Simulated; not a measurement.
Cell of (HgS)6/(HgSe)6 zinc blende (001) superlattice on HgS (HgS held in this type, which need not be the stable form), relaxed at this level with a, b, angles of the cell held:

```
CELL_PARAMETERS angstrom
      4.23747     0.00000     0.00000
      0.00000     4.23747     0.00000
      0.00000     0.00000    37.88516
ATOMIC_POSITIONS crystal
  Hg 0.00000 0.00000 0.00344
  S  0.50000 0.00000 0.04299
  Hg 0.50000 0.50000 0.08272
  S  0.00000 0.50000 0.12220
  Hg 0.00000 0.00000 0.16178
  S  0.50000 0.00000 0.20128
  Hg 0.50000 0.50000 0.24080
  S  0.00000 0.50000 0.28033
  Hg 0.00000 0.00000 0.31983
  S  0.50000 0.00000 0.35941
  Hg 0.50000 0.50000 0.39889
  S  0.00000 0.50000 0.43862
  Hg 0.00000 0.00000 0.47817
  Se 0.50000 0.00000 0.52199
  Hg 0.50000 0.50000 0.56558
  Se 0.00000 0.50000 0.60944
  Hg 0.00000 0.00000 0.65317
  Se 0.50000 0.00000 0.69701
  Hg 0.50000 0.50000 0.74080
  Se 0.00000 0.50000 0.78460
  Hg 0.00000 0.00000 0.82844
  Se 0.50000 0.00000 0.87216
  Hg 0.50000 0.50000 0.91603
  Se 0.00000 0.50000 0.95962
```

Calculation: PBE (plane waves to 420 eV, PAW). No spin–orbit coupling. Its k-point mesh 7×7×1, Fermi–Dirac width 0.01 eV.

Give the plane-averaged electrostatic potential energy of an electron along the normal (the smooth PAW potential), about its mean over the cell.


```
z (Å) | V (eV)
    0.000 | # -2.19
    0.296 | ## -2.14
    0.592 | ########### -0.94
    0.888 | ####################### 0.65
    1.332 | #################### 0.25
    1.628 | ################## 0.09
    1.924 | #################### 0.27
    2.220 | ######################## 0.88
    2.516 | ################## 0.06
    2.812 | ###### -1.60
    3.108 | # -2.27
    3.552 | ######### -1.15
    3.848 | ##################### 0.50
    4.144 | ####################### 0.66
    4.440 | ################### 0.16
    4.736 | ################### 0.12
    5.032 | ##################### 0.48
    5.328 | ######################## 0.80
    5.772 | ####### -1.44
    6.068 | # -2.24
    6.364 | ### -1.91
    6.660 | ############## -0.49
    6.955 | ######################## 0.82
    7.251 | ##################### 0.41
    7.547 | ################### 0.11
    7.991 | ##################### 0.40
    8.287 | ######################## 0.84
    8.583 | ############## -0.43
    8.879 | #### -1.88
    9.175 | # -2.25
    9.471 | ####### -1.48
    9.767 | ################### 0.19
   10.211 | ##################### 0.49
   10.507 | ################### 0.12
   10.803 | ################### 0.16
   11.099 | ####################### 0.65
   11.395 | ###################### 0.54
   11.691 | ######### -1.10
   11.987 | # -2.16
   12.431 | ##### -1.63
   12.727 | ################## 0.01
   13.023 | ######################## 0.86
   13.319 | #################### 0.28
   13.615 | ################## 0.10
   13.911 | #################### 0.26
   14.207 | ######################## 0.82
   14.651 | ########### -0.91
   14.947 | ## -2.10
   15.243 | # -2.16
   15.539 | ########## -1.09
   15.835 | ###################### 0.59
   16.131 | ####################### 0.69
   16.427 | ################### 0.15
   16.871 | ################### 0.20
   17.167 | ####################### 0.77
   17.463 | ################### 0.20
   17.759 | ###### -1.49
   18.055 |  -2.29
   18.351 | ### -1.93
   18.647 | ############### -0.36
   19.091 | ############################# 1.50
   19.387 | ############################# 1.55
   19.683 | ############################## 1.63
   19.979 | ############################## 1.60
   20.274 | ############################# 1.49
   20.570 | ########################### 1.28
   20.866 | ################ -0.21
   21.310 | # -2.25
   21.606 | ## -2.12
   21.902 | ############ -0.77
   22.198 | ########################## 1.07
   22.494 | ############################# 1.50
   22.790 | ############################# 1.56
   23.086 | ############################## 1.61
   23.530 | ############################# 1.50
   23.826 | ############################ 1.40
   24.122 | ################### 0.22
   24.418 | ###### -1.61
   24.714 |  -2.35
   25.010 | #### -1.87
   25.306 | ################ -0.20
   25.750 | ############################# 1.48
   26.046 | ############################# 1.53
   26.342 | ############################## 1.61
   26.638 | ############################## 1.57
   26.934 | ############################# 1.48
   27.230 | ########################### 1.26
   27.526 | ############### -0.35
   27.970 |  -2.30
   28.266 | ## -2.08
   28.562 | ############# -0.65
   28.858 | ########################## 1.13
   29.154 | ############################# 1.48
   29.450 | ############################# 1.56
   29.746 | ############################## 1.61
   30.190 | ############################# 1.49
   30.486 | ############################ 1.40
   30.782 | ################## 0.10
   31.078 | ##### -1.70
   31.374 |  -2.35
   31.670 | #### -1.80
   31.966 | ################# -0.07
   32.410 | ############################# 1.47
   32.706 | ############################# 1.54
   33.002 | ############################## 1.61
   33.298 | ############################## 1.58
   33.593 | ############################# 1.50
   33.889 | ########################### 1.23
   34.185 | ############## -0.48
   34.629 |  -2.31
   34.925 | ### -2.01
   35.221 | ############## -0.50
   35.517 | ########################## 1.17
   35.813 | ############################# 1.48
   36.109 | ############################## 1.59
   36.405 | ############################## 1.64
   36.849 | ############################# 1.52
   37.145 | ############################ 1.39
   37.441 | ################# -0.06
   37.737 | #### -1.77
```
